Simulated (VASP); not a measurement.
InSb: energy against strain

InSb (zinc blende, F-43m, 33.567 Å³/atom and stress up to 0.07 GPa in the relaxed cell, cube axes along x, y and z) under a strain ε along a cube axis (axis z), the other axes held. LDA in VASP (plane waves, PAW), 480 eV, 8×8×8 Γ-centred mesh, Methfessel-Paxton smearing 0.10 eV; ions are relaxed, or left where forces stay under 0.02 eV/Å, within the symmetry of each cell.

Here s stands for strain and y for E less E0.

| strain (%) | E less E0 (meV/atom) |
|---|---|
| -1.50 | 1.86 |
| -1.00 | 0.89 |
| -0.50 | 0.27 |
| 0.00 | 0.00 |
| 0.50 | 0.07 |
| 1.00 | 0.48 |
| 1.50 | 1.23 |
| 3.00 | ? |

Question: Using a parabola, estimate the missing y at s = 3.00 from the other rows, showing the fit.

Answer: Least squares gives y = -0.001 - 0.2079·s + 0.6871·s². Residuals (row less fit): 0.003, -0.004, -0.005, 0.001, 0.003, 0.002, -0.003; standard error 0.004 (degrees of freedom: 4). Twice the quadratic coefficient over the volume, 2 × 0.6871 meV × 10⁴ × 0.1602 / 33.567 Å³, is the elastic constant C11 = 65.6 ± 0.2 GPa (± standard error of the fit, which holds the terms cut off). At the withheld row, y = -0.001 - 0.2079 × 3.0 + 0.6871 × 3.0² = 5.559 meV/atom. The calculation gives 5.47 meV/atom, 0.089 meV/atom below the prediction (1.6 % of the range of y in the table). The row lies outside the fitted rows, so this is an extrapolation. The scatter of the fitted rows lies at the last printed digit.

A polynomial of degree 3 through the 12 other runs of the series gives 5.45 there, so most of the miss is curvature that the fit leaves out. This level leaves no gap over 0.05 eV at strain -0.50, 0.00, 0.50, 1.00, 1.50, 3.00 %. Spin-orbit coupling is left out, which can shift these values for the heavy elements here. Rows are the converged runs of the series near zero and its far end; series whose fitted rows scatter by over a few per cent of the range, as at a crossing or softening among them, aren't shown in this form, nor equations of state whose B0' disagrees with the runs' pressures. Most that stay on the fit to the last digits aren't either.
